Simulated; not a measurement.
A self-consistent single point of Tl (P-3m1, 2 atoms in the cell) with the unnamed code.

Computed with PBE (plane waves, PAW; the unnamed code).

The change in words: lattice scaled by 0.98; basis.ecutwfc: 30.9 Ry → 24.6 Ry. Reference geometry:
```
Tl
1.0
    1.72481    -2.98746     0.00000
    1.72481     2.98746     0.00000
    0.00000     0.00000     5.50344
Tl
2
Direct
  0.33333   0.66667   0.25909
  0.66667   0.33333   0.75000
```

Reference input (self-consistent single point, DFT, PBE, plane waves, default PAW files): basis.ecutwfc = 30.9 Ry; kpoints.mp_grid.grid = 11 11 6; hamiltonian.xc = pbe; hamiltonian.pseudopotentials = {kind: paw} (the program's default PAW files); scf.occupations.method = gaussian; scf.occupations.width = 0.0073 Ry. This run's input differs from it in these lines:

Unnamed-code input:
```diff
@@ -3,5 +3,5 @@
   lattice:
-    - [1.724810, -2.987459, 0.000000]
-    - [1.724810, 2.987459, 0.000000]
-    - [0.000000, 0.000000, 5.503440]
+    - [1.690314, -2.927710, 0.000000]
+    - [1.690314, 2.927710, 0.000000]
+    - [0.000000, 0.000000, 5.393371]
   atoms:
@@ -10,3 +10,3 @@
 basis:
-  ecutwfc: 30.9 Ry
+  ecutwfc: 24.6 Ry
 kpoints:
```

Log, with long lists cut:

```
SCF iter   1: F=—  HF=-22888.132253 eV  |F-HF|=—  |Δ(HF+E_count)|=         —  Δρ=7.58e-4  dr2=3.12e-4  ethr=1.77e-3  ⟨swp⟩=5.7  Hψ=7023  notcnv=0
all-band conjugate gradients solve this SCF's bands
preconditioner: auto → Kerker (q_TF=auto, 2.420 Å⁻¹)
SCF iter   2: F=—  HF=-22888.130649 eV  |F-HF|=—  |Δ(HF+E_count)|=   1.60e-3  Δρ=4.63e-4  dr2=1.45e-4  ethr=1.20e-6  ⟨swp⟩=2.0  Hψ=2965  notcnv=0
SCF iter   3: F=—  HF=-22888.130678 eV  |F-HF|=—  |Δ(HF+E_count)|=   2.87e-5  Δρ=1.26e-4  dr2=1.22e-5  ethr=5.57e-7  ⟨swp⟩=2.8  Hψ=2378  notcnv=0
SCF iter   4: F=—  HF=-22888.130678 eV  |F-HF|=—  |Δ(HF+E_count)|=   6.19e-7  Δρ=3.22e-5  dr2=4.57e-7  ethr=4.67e-8  ⟨swp⟩=2.1  Hψ=1727  notcnv=0
iter 5 did not close the SCF: its close was put off for the readings that it lacked (scf_convergence_deferred on its scf_iter line)
SCF iter   5: F=-22888.130678 eV  HF=-22888.130678 eV  |F-HF|=2.50e-8  |Δ(HF+E_count)|=   2.88e-7  Δρ=8.15e-6  dr2=2.29e-8  ethr=1.76e-9  ⟨swp⟩=2.9  Hψ=2420  notcnv=0
SCF iter   6: F=-22888.130678 eV  HF=-22888.130678 eV  |F-HF|=2.07e-10  |Δ(HF+E_count)|=   2.70e-8  Δρ=1.29e-6  dr2=1.29e-9  ethr=8.81e-11  ⟨swp⟩=2.6  Hψ=4727  notcnv=0
SCF 1 converged in 6 iterations: F = -22888.130678 eV  dr2 = 1.29e-9
Free energy (F): -22888.130678 eV
Internal energy: -22888.124586 eV  (E = F + TS)
E sigma→0 (E₀):  -22888.127632 eV
Entropy (-TS):   -0.006092 eV (-3.046 meV/atom)
Fermi energy:    11.414233 eV
--- Forces (eV/Å), atoms counted from 1 ---
  atom   1  Tl    -0.00000000    -0.00000000    -0.18435911
  atom   2  Tl     0.00000000     0.00000000     0.18435911
--- Stress (GPa, compression-positive) ---
        6.391612      -0.000000       0.000000
       -0.000000       6.391612       0.000000
        0.000000       0.000000       7.358264
  P = ⅓ Tr σ = 6.7138 GPa (67.138 kbar)
  The stress holds the Pulay correction. Without it, at fixed plane waves, as pw.x and ABINIT print it: P = 6.1715 GPa
```

The run converged in 6 iterations. Against the reference run the free energy goes up by 58.4 meV/atom, the pressure goes from 3.57 to 6.71 GPa and the largest force goes from 0.145 to 0.184 eV/Å.

The starting cell has typed, rounded lattice constants, without a prior relaxation at this level. Its lattice was rescaled by up to half a per cent. One atom was moved a little off its site on purpose. For this run, on top of that: lattice scaled by 0.98. The unnamed code's pressure includes its estimate of the finite-basis (Pulay) stress. Without the estimate this run gives 6.17 GPa. The cutoff lies below the one recommended for these files.
